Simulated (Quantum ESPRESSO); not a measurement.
Output of a Quantum ESPRESSO run (abridged):

```
     G-vector sticks info
     --------------------
     sticks:   dense  smooth     PW     G-vecs:    dense   smooth      PW
     Sum         511     421    121                30455    21775    3643

     bravais-lattice index     =            4
     lattice parameter (alat)  =       6.0916  a.u.
     unit-cell volume          =     635.8575 (a.u.)^3
     number of atoms/cell      =            4
     number of atomic types    =            1
     number of electrons       =        40.00
     number of Kohn-Sham states=           24
     kinetic-energy cutoff     =      40.0000  Ry
     charge density cutoff     =     200.0000  Ry
     scf convergence threshold =      1.0E-11
     mixing beta               =       0.7000
     number of iterations used =            8  plain     mixing
     Exchange-correlation=  SLA  PW   PBX  PBC
                           (   1   4   3   4   0   0   0)

     crystal axes: (cart. coord. in units of alat)
               a(1) = (   1.000000   0.000000   0.000000 )
               a(2) = (  -0.500000   0.866025   0.000000 )
               a(3) = (   0.000000   0.000000   3.248163 )

     reciprocal axes: (cart. coord. in units 2 pi/alat)
               b(1) = (  1.000000  0.577350 -0.000000 )
               b(2) = (  0.000000  1.154701  0.000000 )
               b(3) = (  0.000000 -0.000000  0.307866 )

     ./mg_pbe_v1.4.uspp.F.UPF
     Pseudo is Ultrasoft, Zval = 10.0
     Using radial grid of  821 points,  7 beta functions with:
     Q(r) pseudized with  8 coefficients,  rinner =    1.200   1.200   1.200
                                                       1.200   1.200

     atomic species   valence    mass     pseudopotential
     Mg               10.00    24.30500     Mg( 1.00)

     24 Sym. Ops., with inversion, found (12 have fractional translation)

     point group D_6h(6/mmm)
     there are 12 classes
   Cartesian axes

     site n.     atom                  positions (alat units)
         1        Mg     tau(   1) = (   0.0000000   0.0000000   0.0000000  )
         2        Mg     tau(   2) = (   0.0000000   0.0000000   1.6240814  )
         3        Mg     tau(   3) = (  -0.0000000   0.5773503   0.8120407  )
         4        Mg     tau(   4) = (   0.5000000   0.2886751   2.4361221  )

   Crystallographic axes

     site n.     atom                  positions (cryst. coord.)
         1        Mg     tau(   1) = (  0.0000000  0.0000000  0.0000000  )
         2        Mg     tau(   2) = (  0.0000000  0.0000000  0.5000000  )
         3        Mg     tau(   3) = (  0.3333333  0.6666667  0.2500000  )
         4        Mg     tau(   4) = (  0.6666667  0.3333333  0.7500000  )

     number of k points=    20  Gaussian smearing, width (Ry)=  0.0073
                       cart. coord. in units 2pi/alat
        k(    1) = (   0.0000000   0.0000000   0.0000000), wk =   0.0104167
        k(    2) = (   0.0000000   0.0000000   0.1026221), wk =   0.0208333
        k(    3) = (   0.0000000   0.1443376   0.0000000), wk =   0.0625000
   [... 17 lines left out ...]

     Dense  grid:    30455 G-vectors     FFT dimensions: (  27,  27,  90)

     Smooth grid:    21775 G-vectors     FFT dimensions: (  25,  25,  80)

     Initial potential from superposition of free atoms

     starting charge      38.7991, renormalised to      40.0000

     Self-consistent Calculation

     iteration #  1     ecut=    40.00 Ry     beta= 0.70
     Davidson diagonalization with overlap

---- Real-time Memory Report at c_bands before calling an iterative solver
           147 MiB given to the printing process from OS
            44 MiB allocation reported by mallinfo(arena+hblkhd)
------------------
     ethr =  1.00E-02,  avg # of iterations =  6.7

     total energy              =    -501.16297024 Ry
     estimated scf accuracy    <       0.58850562 Ry

     iteration #  2     ecut=    40.00 Ry     beta= 0.70
     Davidson diagonalization with overlap

---- Real-time Memory Report at c_bands before calling an iterative solver
           178 MiB given to the printing process from OS
            55 MiB allocation reported by mallinfo(arena+hblkhd)
------------------
     ethr =  1.47E-03,  avg # of iterations =  2.0

     total energy              =    -501.29636687 Ry
     estimated scf accuracy    <       0.01927762 Ry

     iteration #  3     ecut=    40.00 Ry     beta= 0.70
     Davidson diagonalization with overlap

---- Real-time Memory Report at c_bands before calling an iterative solver
           179 MiB given to the printing process from OS
            56 MiB allocation reported by mallinfo(arena+hblkhd)
------------------
     ethr =  4.82E-05,  avg # of iterations =  4.7

     total energy              =    -501.29744595 Ry
     estimated scf accuracy    <       0.00096405 Ry

   [... 4 blocks of this kind left out ...]

     iteration #  8     ecut=    40.00 Ry     beta= 0.70
     Davidson diagonalization with overlap

---- Real-time Memory Report at c_bands before calling an iterative solver
           182 MiB given to the printing process from OS
            59 MiB allocation reported by mallinfo(arena+hblkhd)
------------------
     ethr =  2.48E-11,  avg # of iterations =  2.0

     total energy              =    -501.29749959 Ry
     estimated scf accuracy    <          2.6E-10 Ry

     iteration #  9     ecut=    40.00 Ry     beta= 0.70
     Davidson diagonalization with overlap

---- Real-time Memory Report at c_bands before calling an iterative solver
           183 MiB given to the printing process from OS
            60 MiB allocation reported by mallinfo(arena+hblkhd)
------------------
     ethr =  6.59E-13,  avg # of iterations =  2.4

     End of self-consistent calculation

          k = 0.0000 0.0000 0.0000 (  2727 PWs)   bands (ev):

   -70.8365 -70.8363 -70.8278 -70.8276 -37.6202 -37.6093 -37.6009 -37.5938
   -37.5938 -37.5932 -37.5932 -37.5899 -37.5846 -37.5846 -37.5841 -37.5841
    -1.6144  -0.2462  -0.2423   3.5674   3.9613  10.1496  10.1585  16.0161

     occupation numbers
     1.0000   1.0000   1.0000   1.0000   1.0000   1.0000   1.0000   1.0000
     1.0000   1.0000   1.0000   1.0000   1.0000   1.0000   1.0000   1.0000
     1.0000   1.0000   1.0000   1.0000   1.0000   0.0000   0.0000   0.0000

          k = 0.0000 0.0000 0.1026 (  2710 PWs)   bands (ev):

   -70.8364 -70.8363 -70.8278 -70.8277 -37.6184 -37.6135 -37.5967 -37.5937
   -37.5937 -37.5934 -37.5934 -37.5918 -37.5845 -37.5845 -37.5842 -37.5842
    -1.4611  -1.0028   0.8070   2.1396   5.6546   7.7828  12.7349  15.4112

     occupation numbers
     1.0000   1.0000   1.0000   1.0000   1.0000   1.0000   1.0000   1.0000
     1.0000   1.0000   1.0000   1.0000   1.0000   1.0000   1.0000   1.0000
     1.0000   1.0000   1.0000   1.0000   0.0000   0.0000   0.0000   0.0000

   [... 18 blocks of this kind left out ...]

     the Fermi energy is     5.2456 ev

!    total energy              =    -501.29749959 Ry
     estimated scf accuracy    <          3.0E-12 Ry
     smearing contrib. (-TS)   =      -0.00054202 Ry
     internal energy E=F+TS    =    -501.29695757 Ry

     The total energy is F=E-TS. E is the sum of the following terms:
     one-electron contribution =    -422.30379586 Ry
     hartree contribution      =     201.75714841 Ry
     xc contribution           =     -67.48407850 Ry
     ewald contribution        =    -213.26623161 Ry

     convergence has been achieved in   9 iterations

     Forces acting on atoms (cartesian axes, Ry/au):

     atom    1 type  1   force =    -0.00000000    0.00000000    0.00000000
   [... zero for the other atoms too ...]

     Total force =     0.000000     Total SCF correction =     0.000000

          total   stress  (Ry/bohr**3)                   (kbar)     P=       -7.81
  -0.00004424   0.00000000   0.00000000           -6.51        0.00        0.00
   0.00000000  -0.00004424   0.00000000            0.00       -6.51        0.00
   0.00000000   0.00000000  -0.00007079            0.00        0.00      -10.41

   JOB DONE.
```

Task: Write an input that gives this output.

Result: Other spellings and defaults could give the same log, and not every line can be read from it. The input that was run (DFT, PBE, plane waves, GBRV 1.5 ultrasoft (PBE) pseudopotentials):

```fortran
&CONTROL
  calculation = 'scf'
  prefix = 'mg'
  outdir = './out'
  pseudo_dir = './'
  verbosity = 'high'
  tprnfor = .true.
  tstress = .true.
/
&SYSTEM
  ibrav = 4
  celldm(1) = 6.0915869606
  celldm(3) = 3.248162807654
  nat = 4
  ntyp = 1
  ecutwfc = 40
  ecutrho = 200
  occupations = 'smearing'
  smearing = 'gauss'
  degauss = 0.0073499
/
&ELECTRONS
  conv_thr = 1.0e-11
/
ATOMIC_SPECIES
Mg    24.3050  mg_pbe_v1.4.uspp.F.UPF
ATOMIC_POSITIONS {crystal}
Mg    0.0000000000    0.0000000000    0.0000000000
Mg    0.0000000000    0.0000000000    0.5000000000
Mg    0.3333333333    0.6666666667    0.2500000000
Mg    0.6666666667    0.3333333333    0.7500000000
K_POINTS {automatic}
8 8 3  0 0 0
```

The starting cell comes from a database of computed structures (which also holds hypothetical and non-ambient phases and stackings), without a prior relaxation at this level. Its lattice was rescaled by a random factor within 2.5 % of one.
